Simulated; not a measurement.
The structure below was relaxed with the program, r2SCAN+rVV10, PAW, cutoff 500 eV, no SOC, earlier PAW set.

Space group P6₃/mmc (No. 194); a = b = 3.173 Å, c = 12.435 Å, α = β = 90.00°, γ = 120.00°

```
atom  site  symmetry       x       y       z
----  ----  --------  ------  ------  ------
Mo      2c      -6m2  0.3333  0.6667  0.2500
S       4f       3m.  0.6667  0.3333  0.1249
```

### Question
Write out a cell with all atoms.

### Answer
```cif
data_Mo2S4
_chemical_formula_sum 'Mo2 S4'
_space_group_name_H-M_alt 'P 1'
_space_group_IT_number 1
_cell_length_a 3.17322
_cell_length_b 3.17322
_cell_length_c 12.43494
_cell_angle_alpha 90.000
_cell_angle_beta 90.000
_cell_angle_gamma 120.000
loop_
_space_group_symop_operation_xyz
  'x, y, z'
loop_
_atom_site_label
_atom_site_type_symbol
_atom_site_fract_x
_atom_site_fract_y
_atom_site_fract_z
_atom_site_occupancy
Mo1 Mo 0.33333 0.66667 0.25000 1
Mo2 Mo 0.66667 0.33333 0.75000 1
S1 S 0.33333 0.66667 0.62488 1
S2 S 0.66667 0.33333 0.12488 1
S3 S 0.66667 0.33333 0.37512 1
S4 S 0.33333 0.66667 0.87512 1
```
This is the conventional cell.

Whether these cells are dynamically stable was not tested. The cell was made from MoSe2 by this change: Se → S.
